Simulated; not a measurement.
Structures of equal composition on the (111) surface of silicon: B on one of 1 surface atoms, no caps; B on one of 1 atoms under the surface, no caps. The slabs share one bottom face, and each structure is named by its start. These are constructed structures in small cells; real faces may alloy, dewet or reconstruct in larger ones, and not all known structures of the face are among them. Slabs of about 12 Å, Fermi-Dirac smearing of 0.025 eV. Bottom of the slabs: built like the top, H on every dangling bond, free. Relaxed from the named starts with such symmetry as they have, on meshes of like density; energies extrapolated to zero smearing; spin only where a row says so; no spin-orbit coupling, no U. Brackets mark spin-polarised runs, whose order is one that fits the cell.

Method: PBE (plane waves to 420 eV, PAW).

Q: Rank these by energy per 1x1 cell (lowest first), as PBE gives it.

A: B on one of 1 atoms under the surface, no caps (0.000 eV, a narrow gap of 0.10 eV by band count), B on one of 1 surface atoms, no caps (0.259 eV, gap 0.62 eV on the mesh)
